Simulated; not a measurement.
An input for a four-layer Sc slab alone, without spin polarization, frozen in the cell and positions it has in a stack with a GaN monolayer (not relaxed as free Sc):

Input:
```yaml
crystal:
  lattice:
    - [3.207047214, 0.0, 0.0]
    - [-1.603523607, 2.777384359, 0.0]
    - [0.0, 0.0, 28.75]
  atoms:
    - { symbol: Sc, position: [0.0, 0.0, 0.412269192] }
    - { symbol: Sc, position: [0.333333333, 0.666666667, 0.499672176] }
    - { symbol: Sc, position: [0.0, 0.0, 0.59030667] }
    - { symbol: Sc, position: [0.333333333, 0.666666667, 0.678831305] }
  symmetry: { detect: true }
basis:
  ecutwfc: 500
  ecutrho_ratio: 4
  xc_grid: 4
kpoints:
  mp_grid: { grid: [15, 15, 1] }
hamiltonian:
  xc: r2scan
  dispersion: none
  pseudopotentials: { kind: paw }
scf:
  n_extra_bands: 15
  occupations: { method: fermi_dirac, width: 0.05 }
  convergence: { dr2_threshold: 0.000000001 }
output:
  eigenvalues: true
efield:
  axis: 3
  dipole_correction: true
```

Calculation: r2SCAN (plane waves to 500 eV, PAW). Spin–orbit coupling is left out. Its k-point mesh 15×15×1, Fermi–Dirac width 0.05 eV. A dipole correction is on.

What does the end of the output print (band table and long remarks left out, numbers rounded to eight decimals)?


```
SCF converged after 13 iterations
Free energy (F): -8560.605569 eV
Harris-Foulkes:  -8560.605569 eV  (|F-HF|=4.97e-10)
Internal energy: -8560.519836 eV  (E = F + TS)
E sigma→0 (E₀):  -8560.562702 eV
Entropy (-TS):   -0.085733 eV (-21.433 meV/atom)
Fermi energy:    1.376130 eV
Dipole field:    D = -0.001311 V/Å  (p = -0.001855 e·Å, saw-weighted, corrected)
Work function:   Φ+ = 3.7667 eV   Φ− = 3.7290 eV
Levels:          The Fermi level and band energies are counted from a zero that moves with the ramp; work functions are not
--- Per-component energies (eV) ---
  E_band       = -1066.351517
  E_kinetic    = 1043.096711
  E_local      = -43254.790328  (includes V_loc(G=0)·N_el)
  E_nonlocal   = 330.285672
  E_hartree    = 20914.642460
  E_xc         = -399.212376
  E_vxc        = -564.682475  (∫ρ·V_xc dr)
  E_paw        = -3856.797624  (= ΣΔE_a)
  E_vpaw       = -487.061168  (= ΣTr[D̂ρ^β])
  E_aug_tail   = 0.000020  (compensation charges beyond the density's cutoff)
  E_vtau       = 37.515697  (kinetic-family band-sum trace: ∫τ·v_τ [+ j·A + Jᵃ·Aᵃ] dr)
  E_efield     = 0.000001  (sawtooth field / dipole correction)
  E_vefield    = -0.000463  (∫n·V_field dr)
  E_ewald      = 16663.209595
  E_core_change = -0.953968  (= ΣΔE_core)
  E_smearing   = -0.085733  (= −TS)
  E_closure    = 0.000000  (closes the sum)
  Σ components = -8560.605569   (vs F -8560.605569, Δ=0.00e0)
```

Cost: very roughly 27 core-seconds.
